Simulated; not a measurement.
Base system: TiB2 (space group P6/mmm, No. 191; a = 3.032 Å, c = 3.224 Å; relaxed with 0.1 eV smearing). Axes: x lies along a and z along c of the hexagonal cell.

The values are results of PBE (plane waves to 420 eV, PAW, without spin-orbit coupling), not measurements.

Strains are applied to the cell and any free atomic positions relax; under biaxial strain the out-of-plane vector relaxes too.

One change was made to it. Results:

The shortest interatomic distance rises by 0.044 Å, from 1.751 Å to 1.795 Å; the pressure (mean of the normal stresses, compression positive) goes from zero to -10.2 GPa.

### Question
Which change produced these results?
A) biaxial strain +2.00 %, plane normal [001], relaxed out of plane
B) biaxial strain +2.50 %, plane normal [001], relaxed out of plane
C) biaxial strain −0.50 %, plane normal [001], relaxed out of plane
D) biaxial strain −2.50 %, plane normal [001], relaxed out of plane

### Answer
B, biaxial strain +2.50 %, plane normal [001], relaxed out of plane. For comparison, the pressure in the other runs: biaxial strain −0.50 %, plane normal [001], relaxed out of plane gives 2.3 GPa; biaxial strain −2.50 %, plane normal [001], relaxed out of plane gives 12.3 GPa; biaxial strain +2.00 %, plane normal [001], relaxed out of plane gives -8.3 GPa.

Whether these cells are dynamically stable was not tested. The final runs are not spin-polarised.

The program is a quantum-chemistry and plane-wave code.
